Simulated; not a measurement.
Most stable of the computed structures of the (111) surface of silicon against the chemical potentials. Δμ(H) counts from half an H2 molecule at 0 K. Candidates: H on every dangling bond; no caps; H on 3 of 4 dangling bonds, none on a one-bond Si at depth 0.0 Å; one H, on a one-bond Si at depth 0.0 Å. Reservoirs: Si: silicon. These are constructed structures in small cells; real faces may alloy, dewet or reconstruct in larger ones, and the bare face's adatom and 7×7 reconstructions, which lie lower than the plain uncapped face, are not among them, so "no caps" would win over a wider range with them. Slabs of eight silicon layers, Fermi-Dirac smearing of 0.025 eV. Bottom of the slabs: built like the top, H on every dangling bond, free. Relaxed from the named starts with such symmetry as they have, on meshes of like density; energies extrapolated to zero smearing; spin-polarised starts for all but H on every dangling bond, in an order that fits the cell; no spin-orbit coupling, no U.

Computed with PBE (plane waves to 420 eV, PAW).

```json
[
 {"Δμ(H) (eV)": "-2.0", "lowest structure": "no caps"},
 {"Δμ(H) (eV)": "-1.5", "lowest structure": "no caps"},
 {"Δμ(H) (eV)": "-1.0", "lowest structure": "…"},
 {"Δμ(H) (eV)": "-0.5", "lowest structure": "H on every dangling bond"},
 {"Δμ(H) (eV)": "0.0", "lowest structure": "…"}
]
```

**Question.** Fill in the missing entries.

**Answer.** 
- -1.0, lowest structure: H on every dangling bond
- 0.0, lowest structure: H on every dangling bond
